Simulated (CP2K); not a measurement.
Band structure of PtTe₂ (P-3m1, 3 atoms in the cell).

```
PtTe2
1.0
    4.03000     0.00000     0.00000
   -2.01500     3.49008     0.00000
    0.00000     0.00000     5.22000
Te Pt
2 1
Cartesian
  0.00000   2.32672   1.32588
  2.01500   1.16336   3.89412
  0.00000   0.00000   0.00000
```

Method: PBE, GPW, DZVP-MOLOPT-SR-GTH basis, GTH-PBE potentials (GTH_POTENTIALS) in CP2K 2026.2.

Settings: CUTOFF = 500 Ry; REL_CUTOFF = 40 Ry; SMEAR/METHOD = GAUSSIAN; SIGMA = 0.2 eV; KPOINTS/SCHEME = MONKHORST-PACK 10 10 7; GAMMA_CENTERED = T; XC_FUNCTIONAL = PBE; Te/BASIS_SET = DZVP-MOLOPT-SR-GTH-q6; Te/POTENTIAL = GTH-PBE-q6; Pt/BASIS_SET = DZVP-MOLOPT-SR-GTH-q18; Pt/POTENTIAL = GTH-PBE-q18; METHOD = GPW; EPS_DEFAULT = 1e-11; EXTRAPOLATION = USE_GUESS.

The starting cell has typed, rounded lattice constants, without a prior relaxation at this level. Spin-orbit coupling is off. Spin polarisation is off. Values carry the incompleteness of an atom-centred basis.

Levels in eV from the Fermi level, bands 12 to 17:
```
point     12     13     14     15     16     17
-----  -----  -----  -----  -----  -----  -----
Γ      -2.64  -0.60  -0.60   1.07   1.07   1.45
M      -3.52  -3.48  -3.47  -2.87   0.21   2.56
K      -3.69  -2.15  -1.96  -1.96  -0.15  -0.15
A      -2.34  -1.38  -1.20  -1.20   2.26   2.26
L      -3.46  -3.25  -2.61  -0.81   0.55   1.37
H      -4.12  -3.54  -2.71  -2.71   2.45   2.45
```

Bands cross the Fermi level along this path, so the cell is metallic at this level.

Higher empty bands are left out: an atom-centred basis made for the valence describes them poorly.
